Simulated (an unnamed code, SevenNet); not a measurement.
For AlB2-type NbAu2, the machine-learned potential SevenNet-0 (trained on PBE and PBE+U data) gives:

```
Property               Value
-------------------  -------
lattice constant a   4.712 Å
lattice parameter c  2.770 Å
```

### Question
What does r²SCAN (PAW; the unnamed code) give for the same quantities?

### Answer

- lattice constant a: 4.661 Å (shrinks by 1.1 %)
- lattice parameter c: 2.744 Å (falls by 0.9 %)

Changes are worked out from the printed values.

Unless a cell is named, each level is at its own relaxed cell (SevenNet-0 17.76, r²SCAN 17.21 Å³/atom).

Levels without +SOC leave out spin–orbit coupling, which shifts energies and cells of such heavy elements.

The unnamed code's density-functional and Hartree–Fock values are scalar-relativistic unless marked +SOC, with PAW data made under PBE.
